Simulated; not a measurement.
NiAs-type NiAs was calculated with PBE+SOC (PAW).

The input as run:

Input:
```yaml
crystal:
  lattice:
    - [-1.8095, -3.134146, 0.0]
    - [-1.8095, 3.134146, 0.0]
    - [0.0, 0.0, -5.044]
  atoms:
    - { symbol: Ni, position: [0.0, 0.0, 0.5] }
    - { symbol: Ni, position: [0.0, 0.0, 0.0] }
    - { symbol: As, position: [0.333333, 0.666667, 0.25] }
    - { symbol: As, position: [0.666667, 0.333333, 0.75] }
basis:
  ecutwfc: 520
  ecutrho_ratio: 4
  xc_grid: 2
kpoints:
  mp_grid: { grid: [18, 18, 12] }
hamiltonian:
  xc: pbe
  dispersion: none
  pseudopotentials: { kind: paw }
scf:
  occupations: { method: fermi_dirac, width: 0.05 }
  convergence: { dr2_threshold: 0.0000000004 }
output:
  forces: true
  stress: true
  eigenvalues: true
magnetization:
  noncollinear: true
  spin_orbit: true
```

From the output:

```
WARN the atoms were moved onto the symmetric positions of the space group found under crystal.symmetry.tolerance 1.0e-5 (fractional …
Crystal: 4 atoms, lattice volume = 57.211 Å³
Basis set: ecut = 520 eV, 1531 PW (Γ), exchange–correlation on 54×54×80 points (8 copies of the dense FFT grid, shifted against one another)
Bands: 80, of which v1, the nominal top of the filled ones, is band 66 counted from 1 (65 counted from 0)
Symmetry: 24 space group operations + 24 with time reversal
k-points: 259 of 3888
Initial density: superposition of atomic densities (chi_scale 0.1, normalization cell, long waves kept (reshape's long-wave potential 0.00 eV rms))
Functional: x = pbe(κ = 0.804, μ = 0.2195149727645171), c = pbe(β = 0.06672455060314922)
spin=Noncollinear: Kerker preconditioning applied to the charge; magnetization (m_x, m_y, m_z) channels mix plain (no charge-response kernel on spin).
SCF 1 converged in 13 iterations: F = -21393.718546 eV  dr2 = 1.35e-10
SCF converged after 13 iterations
Free energy (F): -21393.718546 eV
Internal energy: -21393.699795 eV  (E = F + TS)
E sigma→0 (E₀):  -21393.709171 eV
Fermi energy:    15.402791 eV
--- Forces (eV/Å), atoms counted from 1 ---
  atom   1  Ni     0.00000000     0.00000000     0.00000000
  atom   2  Ni    -0.00000000     0.00000000     0.00000000
  atom   3  As    -0.00000000    -0.00000000     0.00000000
  atom   4  As     0.00000000     0.00000000     0.00000000
--- Stress (GPa, compression-positive) ---
        2.497566       0.000000       0.000000
        0.000000       2.497566       0.000000
        0.000000       0.000000       1.397660
  P = ⅓ Tr σ = 2.1309 GPa (21.309 kbar)
```

Note: cell and atoms aren't relaxed at this level (pressure 2.1 GPa).
